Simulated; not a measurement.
## SnO2: response to strain

Base system: SnO2 in the rutile structure (space group P4_2/mnm, No. 136; a = 4.828 Å, c = 3.238 Å). Axes: x, y, z lie along a, b, c of the conventional cell.

Strains are applied to the cell and any free atomic positions relax; under stress the whole cell relaxes.

Computed with plane-wave PAW DFT at the PBE level (unnamed code 420 eV), no SOC.

Notes on the quantities. pressure: mean of the normal stresses, compression positive; energy relative to the base: free energy F.

```json
[
 {"case": "base", "volume per atom": "12.58 Å³", "pressure": "0.0 GPa", "energy relative to the base": "0 meV/atom"},
 {"case": "isotropic strain +4.99 %", "volume per atom": "14.56 Å³", "pressure": "-17.5 GPa", "energy relative to the base": "+126 meV/atom"},
 {"case": "uniaxial strain ε_xx = +0.97 %", "volume per atom": "12.70 Å³", "pressure": "___", "energy relative to the base": "___"},
 {"case": "uniaxial strain ε_yy = −0.26 %", "volume per atom": "12.54 Å³", "pressure": "0.42 GPa", "energy relative to the base": "+0.1 meV/atom"},
 {"case": "uniaxial strain ε_yy = +3.60 %", "volume per atom": "13.03 Å³", "pressure": "-5.07 GPa", "energy relative to the base": "+10 meV/atom"},
 {"case": "tensor shear ε_xy = +0.89 %", "volume per atom": "12.58 Å³", "pressure": "___", "energy relative to the base": "___"},
 {"case": "uniaxial stress, 5 GPa compression along z", "volume per atom": "12.52 Å³", "pressure": "–", "energy relative to the base": "+3.3 meV/atom"}
]
```

Some entries are withheld; estimate them.


- uniaxial strain ε_xx = +0.97 %, pressure: -1.49 GPa
- uniaxial strain ε_xx = +0.97 %, energy relative to the base: +0.8 meV/atom
- tensor shear ε_xy = +0.89 %, pressure: 0.07 GPa
- tensor shear ε_xy = +0.89 %, energy relative to the base: +2.2 meV/atom

Beyond what the load breaks, stability against distortions was not tested. All final runs are without spin polarisation.
